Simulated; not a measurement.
The reference is a 10-atom supercell of LiNbO3 (space group R3c, No. 161; a = 5.137 Å, c = 13.887 Å (hexagonal axes)) at its relaxed geometry.

The values are results of Kohn–Sham DFT with the r2SCAN functional, run with PAW and 500 eV plane waves, no spin-orbit coupling, earlier PAW set, not measurements.

For the base:

```
Property   Result
--------  -------
Pressure  0.0 GPa
```

Now apply this change: one Nb atom is replaced by Cu, atoms relaxed at fixed cell, starting from a slightly rattled geometry.

Tabulated Pauling electronegativity and covalent radius: Nb 1.60, 1.64 Å; Cu 1.90, 1.32 Å.

**Question.** What happens to the pressure?

**Answer.** The pressure goes from zero to -7.3 GPa.

In so small a cell the defect repeats every few ångströms: this is an ordered compound, not a dilute defect. Cu on the Nb site keeps a local moment of about 0.58 μB, cancelled by opposite moments elsewhere in the cell; another magnetic solution may exist. No Hubbard U is applied and the magnetic state is the run's own (Li2NbCuO6 without a net moment); small cells can't hold the antiferromagnetic order that many such compounds have, so gaps and moments can be off. The defect cell is spin-polarised and ends with a net moment of 0.0 μB.
